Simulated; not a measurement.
# Effect of uniaxial strain ε_xx = +5.75 % on ZrS2

The parent structure is ZrS$_{2}$ in the CdI2 type structure (space group P-3m1, No. 164; a = 3.6348 Å, c = 5.7197 Å; layered, stacked along the Cartesian z axis). Axes: x lies along a and z along c of the hexagonal cell.

Now apply this change: the cell is stretched by 5.75 % along x with no lateral relaxation; the atoms relax in the strained cell.

Computed with PBE-D3(BJ) (PAW; 420 eV plane waves; without spin-orbit coupling). Γ-centred 10×10×6 mesh, Fermi–Dirac width 0.05 eV.

| quantity | base | changed | shift |
|---|---|---|---|
| volume per atom | 21.81 Å³ | 23.07 Å³ | +1.254 Å³ |
| space group | P-3m1 (No. 164) | C2/m (No. 12) | – |
| shortest interatomic distance | 2.557 Å | 2.551 Å | -0.006 Å |
| energy relative to the base (free energy F) | 0 meV/atom | +28 meV/atom | +28 meV/atom |
| pressure (mean of the normal stresses, compression positive) | 0.00 GPa | -2.86 GPa | -2.86 GPa |
| band gap | 0.66 eV | 0.81 eV | +0.15 eV |
| gap character | – | indirect, Γ → L₂ | – |
| smallest direct gap | 1.41 eV | 1.11 eV | -0.30 eV |
| valence-band top at Γ (three highest levels, from the VBM) | 0.00, -0.24, -0.24 eV | 0.00, -0.26, -0.53 eV | – |
| stress (xx, yy, zz, yz, xz, xy; compression positive) | – | (-6.71, -1.43, -0.45, 0.16, 0.00, 0.00) GPa | – |

Final structure:

```yaml
crystal:
  lattice:
    - [3.84382, 0.00000, 0.00000]
    - [-1.92191, 3.14785, 0.00000]
    - [0.00000, 0.00000, 5.71966]
  atoms:
    - { symbol: Zr, position: [0.00000, 0.00000, 0.00000] }
    - { symbol: S, position: [0.33732, 0.67463, 0.24711] }
    - { symbol: S, position: [0.66268, 0.32537, 0.75289] }
```

No phonon test of stability was made. Labels are those of the standard path for the cell's own space group.
